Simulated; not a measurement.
Consider RbCaH₃ in the cubic perovskite structure (space group Pm-3m, No. 221; a = 4.472 Å). Axes: x, y, z lie along the cube axes.

The change: the cell is stretched by 2.11 % along x with no lateral relaxation, atoms relaxed at fixed cell.

Levels (PAW): PBEsol (420 eV, scalar-relativistic without spin-orbit coupling); PBEsol+SOC (420 eV, spin-orbit coupling included).

The geometry is relaxed with PBEsol.

| Item | Result |
|---|---|
| PBEsol lowest conduction level above the VBM at special points | M 3.05 eV; R 3.05 eV; A 4.33 eV; X 5.55 eV |
| PBEsol gap character | direct at M |
| PBEsol pressure | -0.51 GPa |

Task: Predict the lowest conduction level above the VBM at special points, gap character and pressure from PBEsol+SOC.

Result: The lowest conduction level above the VBM at special points goes from M 3.05 eV; R 3.05 eV; A 4.33 eV; X 5.55 eV to M 3.04 eV; R 3.05 eV; A 4.29 eV; X 5.54 eV; the gap character stays direct at M; the pressure remains -0.51 GPa.

Single points use the geometry relaxed with PBEsol. Differences between runs with and without spin-orbit coupling are approximate. The cells carry an imposed strain or load. Stability against distortions was not tested. Many cubic perovskites are stable only at high temperature; tilts and polar distortions were not tested. Labels are those of the standard path for the cell's own space group.
